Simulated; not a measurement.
We consider antifluorite K2O, described by revPBE (PAW).

Settings: plane-wave cutoff 520 eV, 10×10×10 k mesh, Fermi–Dirac smearing 0.01 eV, scalar-relativistic PAW data made under PBE.

Properties against volume:

```csv
V (Å³/atom),P (GPa),direct gap at Γ (eV),smallest gap on the k mesh (eV)
22.611,1.61,2.348,1.911
23.092,1.01,2.248,1.838
23.573,0.47,2.153,1.769
24.054,-0.01,2.063,1.702
24.535,-0.44,1.978,1.638
25.016,-0.83,1.896,1.576
25.497,-1.18,1.818,1.517
```

The fundamental gap (1.70 eV at the equilibrium volume, with added k points) lies elsewhere than Γ–Γ.
